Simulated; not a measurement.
Data:

Host crystal: wurtzite GaN, with a band gap (PBE, scalar-relativistic without spin-orbit coupling).

End structure of CH3 on the 1x1 (10-10) surface of wurtzite GaN (cut with top plane Ga + N), one in a 1x1 cell, started at the site 'hollow Ga-Ga-N-N':

```xyz
20
Lattice="3.2185 0.0000 0.0000 0.0000 5.2431 0.0000 0.0000 0.0000 28.5000" Properties=species:S:1:pos:R:3 pbc="T T T"
Ga     1.6092     5.3905     9.8846
N      1.6092     1.9573     9.6229
Ga     0.0000     2.5832    10.4285
N      0.0000     4.5528    10.5107
Ga     0.0000     5.2433    12.4420
N      0.0000     1.9626    12.3899
Ga     1.6092     2.5945    13.2937
N      1.6092     4.5739    13.3201
Ga     1.6098     5.2376    15.1812
N      1.6088     1.9612    15.1758
Ga    -0.0006     2.5948    16.1248
N      0.0007     4.5718    16.0766
Ga     0.0023     5.2497    17.9528
N     -0.0005     1.9439    17.9746
Ga     1.6109     2.5481    18.9895
N      1.6119     4.4608    18.6311
C      1.5717     2.0503    20.9135
H      2.5718     1.9562    21.3234
H      1.0409     2.8206    21.4846
H      1.0632     1.0866    21.0325
```

Slab: 20 atoms, 9.3 Å thick at the start under the adsorbate (thin: gaps and levels are the slab's own); k 6x4x1, smearing 0.01 eV, dipole-corrected; 8 atoms held, the rest relaxed; no symmetry held; spin-polarised, ending with about 1.0 μB a cell; orders that need a larger cell were not tried, no spin-orbit, no U, no dispersion correction. At the end it is bonded to Ga. In PBE it is, or lies within 0.03 eV of, the lowest of the starts that converged.

A negative adsorption energy means that the adsorbate is more stable on the surface than in its reference.

What is the computed gap of the slab on its k-mesh (unnamed code with PBE)?

0.27 eV

Estimate the highest filled level below the top vacuum level that PBE returns for this input.

5.57 eV

What change of the step from the bottom to the top vacuum level, against the clean slab does PBE give?

-0.079 eV

What is the computed adsorption energy against CH4(g) − ½ H2(g) (PBE)?

129 kJ/mol
